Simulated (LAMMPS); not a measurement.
Melts of Ag (fcc) with 75 % of Ag sites Pt cooled to 300 K at several rates.

Method: classical MD, pair style eam, the elements' _u3.eam files (universal-3 set of Foiles, Baskes and Daw); code LAMMPS.

| cooling rate (K/s) | energy above the crystal | state | density | coordination number of Ag by Pt | rough cost |
|---|---|---|---|---|---|
| 1e+12 | 0.014 eV/atom | crystallised | 18.6 g/cm³ (one sample) | 9.1 (counted to 3.34 Å) | 30 core-minutes |
| 1e+13 | 0.080 eV/atom | partly crystallised | 18.4 g/cm³ (one sample) | 9.9 (counted to 3.58 Å) | 5 core-minutes |
| 1e+14 | 0.089 eV/atom | glass | 18.3 g/cm³ (one sample) | 9.9 (counted to 3.58 Å) | 2.0 core-minutes |

Costs are rough and include melting and analysis.

Caution (rows 1e+12; 1e+13): the cell keeps the atom count and shape of the starting crystal, which eases freezing.
